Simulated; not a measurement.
# Input and output of a self-consistent single point for VBiO4 (I4_1/a, 12 atoms in the cell) (unnamed code)

Method: revPBE, PAW files made with PBE (plane waves; the unnamed code).

This input was run:

Unnamed-code input:
```yaml
# VBiO4
crystal:
  lattice:
    - [-2.545176, 2.545176, 5.760129]
    - [2.545176, -2.545176, 5.760129]
    - [2.545176, 2.545176, -5.760129]
  atoms:
    - { symbol: V, position: [0.500000, 0.500000, 0.000000] }
    - { symbol: V, position: [0.250000, 0.750000, 0.500000] }
    - { symbol: Bi, position: [0.000000, 0.000000, 0.000000] }
    - { symbol: Bi, position: [0.750000, 0.250000, 0.500000] }
    - { symbol: O, position: [0.170850, 0.561900, 0.891010] }
    - { symbol: O, position: [0.311900, 0.920890, 0.891050] }
    - { symbol: O, position: [0.670890, 0.279840, 0.108990] }
    - { symbol: O, position: [0.029840, 0.420850, 0.108950] }
    - { symbol: O, position: [0.579150, 0.688100, 0.608990] }
    - { symbol: O, position: [0.438100, 0.329110, 0.608950] }
    - { symbol: O, position: [0.079110, 0.970160, 0.391010] }
    - { symbol: O, position: [0.720160, 0.829150, 0.391050] }
basis:
  ecutwfc: 420.0 eV
kpoints:
  mp_grid: { grid: [5, 5, 5] }
hamiltonian:
  xc: revpbe
  pseudopotentials: { paw: { folder: ./paw }, kind: paw }
scf:
  occupations: { method: fermi_dirac, width: 0.02 eV }
output:
  forces: true
  eigenvalues: true
  stress: true
```

Output, abridged:

```
WARN dft: RAYON_NUM_THREADS=1 ignored (pool sized by the plan → 1); use --threads N
Pseudopotentials: kind: paw
Pseudopotential: V, paw, valence charge 13
Pseudopotential: Bi, paw, valence charge 15
Pseudopotential: O, paw, valence charge 6
Crystal: 12 atoms, lattice volume = 149.255 Å³
Basis set: ecut = 420 eV, 2931 PW (Γ), exchange–correlation on 96×96×96 points (8 copies of the dense FFT grid, shifted against one another)
Bands: 64, of which v1, the nominal top of the filled ones, is band 52 counted from 1 (51 counted from 0)
Symmetry: 8 space group operations
Space group: I41/a (ITA 88), of the structure as read, at distance tolerance 5.3e-5 Å
k-points: 21 of 125
PAW frozen core: V, regenerated for the run's functional, and the local potential with it
PAW frozen core: Bi, regenerated for the run's functional, and the local potential with it
PAW frozen core: O, regenerated for the run's functional, and the local potential with it
Initial density: superposition of atomic densities (chi_scale 0.1, normalization cell, long waves kept (reshape's long-wave potential 0.01 eV rms))
Initial wavefunctions: pseudopotential atomic-orbital guess
Eigensolver: davidson
Functional: x = revpbe(κ = 1.245, μ = 0.2195149727645171), c = pbe(β = 0.06672455060314922)
SCF iter   1: F=—  HF=-35207.704307 eV  |F-HF|=—  |Δ(HF+E_count)|=         —  Δρ=8.03e-2  dr2=1.65e1  ethr=3.10e-3  ⟨swp⟩=6.0  Hψ=4597  notcnv=0
all-band conjugate gradients solve this SCF's bands
preconditioner: auto → Resta (q_TF=auto, 2.569 Å⁻¹)
SCF iter   2: F=—  HF=-35205.557294 eV  |F-HF|=—  |Δ(HF+E_count)|=    2.15e0  Δρ=4.23e-2  dr2=4.43e0  ethr=3.10e-3  ⟨swp⟩=2.1  Hψ=2119  notcnv=0  defer=162
SCF iter   3: F=—  HF=-35205.019248 eV  |F-HF|=—  |Δ(HF+E_count)|=   5.38e-1  Δρ=7.48e-3  dr2=1.11e-1  ethr=3.10e-3  ⟨swp⟩=2.1  Hψ=1779  notcnv=0  defer=162
SCF iter   4: F=—  HF=-35205.057104 eV  |F-HF|=—  |Δ(HF+E_count)|=   3.79e-2  Δρ=2.21e-3  dr2=5.90e-3  ethr=1.07e-4  ⟨swp⟩=2.4  Hψ=1958  notcnv=0  defer=160
SCF iter   5: F=—  HF=-35205.068555 eV  |F-HF|=—  |Δ(HF+E_count)|=   1.15e-2  Δρ=5.04e-4  dr2=5.32e-4  ethr=5.67e-6  ⟨swp⟩=2.0  Hψ=1990  notcnv=0  defer=160
SCF iter   6: F=—  HF=-35205.069864 eV  |F-HF|=—  |Δ(HF+E_count)|=   1.31e-3  Δρ=1.83e-4  dr2=6.12e-5  ethr=5.11e-7  ⟨swp⟩=2.0  Hψ=1898  notcnv=0  defer=160
SCF iter   7: F=—  HF=-35205.069736 eV  |F-HF|=—  |Δ(HF+E_count)|=   1.28e-4  Δρ=5.62e-5  dr2=4.75e-6  ethr=5.88e-8  ⟨swp⟩=2.0  Hψ=2106  notcnv=0  defer=160
SCF iter   8: F=—  HF=-35205.069748 eV  |F-HF|=—  |Δ(HF+E_count)|=   1.17e-5  Δρ=1.11e-5  dr2=1.74e-7  ethr=4.56e-9  ⟨swp⟩=2.0  Hψ=1902  notcnv=0  defer=160
SCF iter   9: F=-35205.069748 eV  HF=-35205.069748 eV  |F-HF|=9.80e-9  |Δ(HF+E_count)|=   3.31e-7  Δρ=2.09e-6  dr2=6.59e-9  ethr=9.62e-11  ⟨swp⟩=10.1  Hψ=5759  notcnv=0
SCF 1 converged in 9 iterations: F = -35205.069748 eV  dr2 = 6.59e-9
SCF converged after 9 iterations
Free energy (F): -35205.069748 eV
Harris-Foulkes:  -35205.069748 eV  (|F-HF|=9.80e-9)
Internal energy: -35205.069748 eV  (E = F + TS)
E sigma→0 (E₀):  -35205.069748 eV
Fermi energy:    10.426150 eV
--- Per-component energies (eV) ---
  E_band       = -632.160088
  E_kinetic    = 2442.662096
  E_local      = -7596.919391  (includes V_loc(G=0)·N_el)
  E_nonlocal   = 1387.945592
  E_hartree    = 2879.214967
  E_xc         = -1114.582002
  E_vxc        = -1290.995222  (∫ρ·V_xc dr)
  E_paw        = -24901.198807  (= ΣΔE_a)
  E_vpaw       = -1333.291572  (= ΣTr[D̂ρ^β])
  E_aug_tail   = 0.008880  (compensation charges beyond the density's cutoff)
  E_ewald      = -8302.084792
  E_core_change = -0.116292  (= ΣΔE_core)
  E_smearing   = -0.000000  (= −TS)
  E_closure    = 0.000000  (closes the sum)
  Σ components = -35205.069748   (vs F -35205.069748, Δ=0.00e0)
--- Forces (eV/Å), atoms counted from 1 ---
  atom   1  V      0.00000000     0.00000000     0.00000000
  atom   2  V      0.00000000     0.00000000     0.00000000
  atom   3  Bi     0.00000000     0.00000000     0.00000000
  atom   4  Bi    -0.00000000     0.00000000     0.00000000
  atom   5  O      0.07198883    -0.12576727    -0.16111071
  atom   6  O      0.12576727     0.07198883    -0.16111071
  atom   7  O     -0.07198883     0.12576727    -0.16111071
  atom   8  O     -0.12576727    -0.07198883    -0.16111071
  atom   9  O     -0.07198883     0.12576727     0.16111071
  atom  10  O     -0.12576727    -0.07198883     0.16111071
  atom  11  O      0.07198883    -0.12576727     0.16111071
  atom  12  O      0.12576727     0.07198883     0.16111071
  max |Σ_I F_I| component: 4.16e-17 eV/Å
--- Stress (GPa, compression-positive) ---
       10.805476       0.000000       0.000000
       -0.000000      10.805476       0.000000
        0.000000       0.000000      10.796322
  P = ⅓ Tr σ = 10.8024 GPa (108.024 kbar)
  The stress holds the Pulay correction. Without it, at fixed plane waves, as pw.x and ABINIT print it: P = 10.4187 GPa
--- Band table (eV; the first three rows and the last of 21) ---
  k-point 0: bands = ["-55.0837", "-55.0828", "-28.9889", "-28.9889", "-28.9865", "-28.9865", "-28.9620", "-28.9496", "-12.7639", "-12.7078", "-12.7078", "-12.6957", "-12.6933", "-12.6778", "-12.6778", "-12.6764", "-12.6707", "-12.6424", "-9.0882", [...]
  k-point 1: bands = ["-55.0836", "-55.0829", "-28.9889", "-28.9888", "-28.9870", "-28.9868", "-28.9606", "-28.9505", "-12.7665", "-12.7188", "-12.7107", "-12.7039", "-12.6865", "-12.6758", "-12.6722", "-12.6703", "-12.6691", "-12.6392", "-8.8678", [...]
  k-point 2: bands = ["-55.0834", "-55.0831", "-28.9888", "-28.9883", "-28.9881", "-28.9876", "-28.9571", "-28.9533", "-12.7692", "-12.7518", "-12.7054", "-12.6975", "-12.6922", "-12.6788", "-12.6682", "-12.6679", "-12.6516", "-12.6385", "-8.3138", [...]
  k-point 20: bands = ["-55.0833", "-55.0832", "-28.9909", "-28.9908", "-28.9850", "-28.9845", "-28.9563", "-28.9551", "-12.7587", "-12.7485", "-12.7416", "-12.7385", "-12.6801", "-12.6792", "-12.6459", "-12.6438", "-12.6375", "-12.6317", "-8.5245", [...]
```

The run converged in 9 iterations.

The starting cell comes from a database of computed structures (which also holds hypothetical and non-ambient phases and stackings), without a prior relaxation at this level. Its lattice was rescaled by a random factor within 2.5 % of one. Spin-orbit coupling is off. With a pressure of about 11 GPa the cell is away from its equilibrium volume at this level. The unnamed code's pressure includes its estimate of the finite-basis (Pulay) stress.
